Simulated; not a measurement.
Structure of amorphous Si$_{30}$N$_{40}$Cu (periodic cell): The frame is taken from the quench, at a set temperature of 300 K (mean kinetic temperature of the stretch 331 K), run with the CHGNet potential and a short-range wall. N atoms were pushed apart under 1.9 Å during the dynamics, to hinder bonds among them. The volume is set by the preparation, not predicted. It is a model cell: composition and starting density were chosen by hand, and all elements were melted together. The stretch lasted under a few ps.

```xyz
71
Lattice="9.2859 0.0000 0.0000 0.0000 9.2859 0.0000 0.0000 0.0000 9.2859" Properties=species:S:1:pos:R:3 pbc="T T T"
Si     2.6473     7.8998     3.8450
Si     5.1476     0.4154     2.6715
Si     7.1947     6.7708     7.9512
Si     7.7143     1.0177     2.4781
Si     3.3383     3.2049     7.4944
Si     4.5815     7.1240     6.0432
Si     1.6262     3.0269     0.8484
Si     3.8809     5.4205     4.2230
Si     8.1321     3.7410     4.2196
Si     9.0633     8.2428     4.9628
Si     0.9141     2.5813     3.0415
Si     2.8613     7.3518     8.7200
Si     7.2770     5.6007     1.4677
Si     1.8341     3.8738     5.2798
Si     6.4532     0.5511     8.9425
Si     4.6384     6.8136     1.8834
Si     1.3112     9.1426     1.5202
Si     9.0409     4.6587     6.5158
Si     9.1272     7.3743     2.3513
Si     6.3999     2.9469     6.8349
Si     4.0616     0.1468     7.0584
Si     6.3881     0.4174     5.1378
Si     5.1441     5.3748     8.4965
Si     4.2289     2.2900     4.6424
Si     1.5981     1.0087     5.7534
Si     6.7364     6.3810     3.7257
Si     3.4654     1.0459     0.3638
Si     0.3254     5.5034     9.0547
Si     8.3066     0.4775     7.2726
Si     2.1464     5.5552     1.7937
N      0.3619     4.6741     4.7957
N      4.1205     8.2916     2.7715
N      6.3533     6.8464     2.0908
N      1.6174     3.9994     2.2676
N      8.4943     2.4732     3.1025
N      4.7711     0.5316     8.5678
N      3.2381     7.8534     7.1886
N      2.3258     8.9533     0.2395
N      1.4752     2.2874     4.6581
N      0.3339     3.7420     9.2616
N      1.9440     6.0844     0.1112
N      1.8039     3.9938     6.9279
N      7.9782     0.0041     5.6831
N      3.2992     1.5530     6.3056
N      5.1006     8.8245     5.7598
N      4.1178     1.6606     3.0941
N      4.2460     6.6879     0.1894
N      6.3857     0.9129     1.3038
N      7.5694     3.8282     6.0022
N      1.5304     7.3062     2.4846
N      6.6942     0.1538     3.5263
N      3.0243     6.6672     4.9302
N      7.2107     1.7436     7.8385
N      1.4288     1.5791     1.7509
N      6.7858     5.2819     9.1477
N      5.4119     6.1217     4.7405
N      4.9698     3.7528     7.5210
N      5.6800     6.5876     7.2231
N      5.7701     2.1000     5.4202
N      1.3835     8.8497     4.8454
N      8.7995     6.2375     1.1948
N      7.2144     4.7273     3.0909
N      8.3701     7.1476     3.8675
N      8.9278     9.0881     1.8336
N      8.8361     6.0038     7.5343
N      7.5146     8.5267     8.3881
N      3.7471     5.4543     2.4502
N      3.5183     3.9030     4.8592
N      3.0501     2.7318     9.1461
N      0.6587     0.8234     7.1720
Cu     0.3478     2.4833     8.0015
```

Level of theory: PBE, scalar-relativistic without spin-orbit coupling (plane waves to 420 eV, PAW). Sampling: the zone centre alone; Fermi-Dirac width 0.02 eV; collinear spin, started from a total moment of 1 μB (at the end a net moment of 1.0 μB). One k-point is coarse where levels lie close to the Fermi energy, as here: forces can move by some tenths of an eV/Å on a denser mesh.

**Question.** What static pressure (without the ions' kinetic part) does the frame have on this sampling and cutoff?

**Answer.** 2.90 GPa

**Question.** Predict the force on each atom.

**Answer.** 
| atom | Fx | Fy | Fz |
|---|---|---|---|
| Si1 | -0.36 | -0.20 | -0.68 |
| Si2 | 0.60 | 0.75 | -1.68 |
| Si3 | 0.69 | 0.42 | 1.48 |
| Si4 | -0.12 | -1.11 | -1.92 |
| Si5 | -2.02 | -1.08 | -0.24 |
| Si6 | -0.40 | 1.64 | -1.58 |
| Si7 | 0.01 | 0.47 | -3.03 |
| Si8 | 2.38 | -0.62 | -1.77 |
| Si9 | -1.21 | 2.29 | -0.13 |
| Si10 | 0.03 | 0.32 | -0.68 |
| Si11 | 1.02 | -0.63 | 1.28 |
| Si12 | 0.04 | 1.83 | 1.93 |
| Si13 | -0.56 | -2.96 | 0.11 |
| Si14 | -0.06 | -0.58 | -1.28 |
| Si15 | -0.73 | 0.47 | 0.19 |
| Si16 | 0.36 | 1.30 | -0.66 |
| Si17 | -0.81 | 1.82 | -0.05 |
| Si18 | 0.80 | -1.28 | -1.00 |
| Si19 | -1.39 | 1.56 | -0.21 |
| Si20 | -1.23 | -1.44 | -0.40 |
| Si21 | 1.00 | -1.44 | -0.96 |
| Si22 | -0.75 | 1.25 | 0.38 |
| Si23 | 1.83 | 1.29 | -0.63 |
| Si24 | -0.34 | 0.13 | -0.14 |
| Si25 | 0.26 | 1.11 | 1.81 |
| Si26 | 0.06 | -2.06 | -0.24 |
| Si27 | 1.33 | 0.25 | 0.09 |
| Si28 | 0.18 | -1.38 | 1.12 |
| Si29 | 0.26 | -0.41 | 1.66 |
| Si30 | 0.75 | 1.28 | 0.46 |
| N31 | -0.97 | -0.44 | 1.11 |
| N32 | -1.05 | -1.26 | -0.04 |
| N33 | -2.01 | 1.29 | 0.80 |
| N34 | -0.43 | 0.41 | 0.72 |
| N35 | -0.48 | -1.64 | 0.38 |
| N36 | -0.98 | 0.21 | -0.57 |
| N37 | 0.76 | 0.83 | -1.13 |
| N38 | 1.29 | -1.07 | -1.39 |
| N39 | -0.68 | 0.14 | -1.35 |
| N40 | -0.46 | 2.61 | 0.99 |
| N41 | -2.50 | -1.54 | -0.46 |
| N42 | 0.74 | 0.62 | 0.85 |
| N43 | -0.33 | -0.62 | 0.05 |
| N44 | -0.88 | 0.23 | 0.45 |
| N45 | -1.14 | -1.04 | 1.01 |
| N46 | 0.30 | 0.50 | 1.81 |
| N47 | 2.78 | -1.16 | -0.10 |
| N48 | 0.20 | 0.48 | 0.71 |
| N49 | 2.33 | 1.30 | -1.10 |
| N50 | 1.87 | 0.45 | 1.10 |
| N51 | -1.55 | 0.10 | 0.50 |
| N52 | -0.31 | 0.22 | 0.70 |
| N53 | -0.56 | -0.55 | -0.07 |
| N54 | 0.56 | -0.53 | 0.32 |
| N55 | -1.39 | 0.87 | -0.72 |
| N56 | 0.29 | 0.62 | -0.18 |
| N57 | -0.17 | 1.72 | 1.12 |
| N58 | 0.57 | -1.96 | 1.74 |
| N59 | 1.01 | -0.76 | 0.19 |
| N60 | 0.61 | -1.29 | -1.68 |
| N61 | 0.96 | -1.09 | -1.66 |
| N62 | 0.17 | 1.43 | 0.45 |
| N63 | -0.33 | 0.31 | 1.87 |
| N64 | 0.01 | -1.61 | 1.40 |
| N65 | -0.38 | 1.08 | 0.35 |
| N66 | 0.10 | -0.64 | -1.16 |
| N67 | -0.06 | 0.55 | 0.92 |
| N68 | 0.53 | -0.04 | -0.35 |
| N69 | -0.52 | -1.37 | 0.56 |
| N70 | 0.52 | 0.21 | -0.30 |
| Cu71 | -0.04 | -0.55 | -1.08 |
(forces in eV/Å)
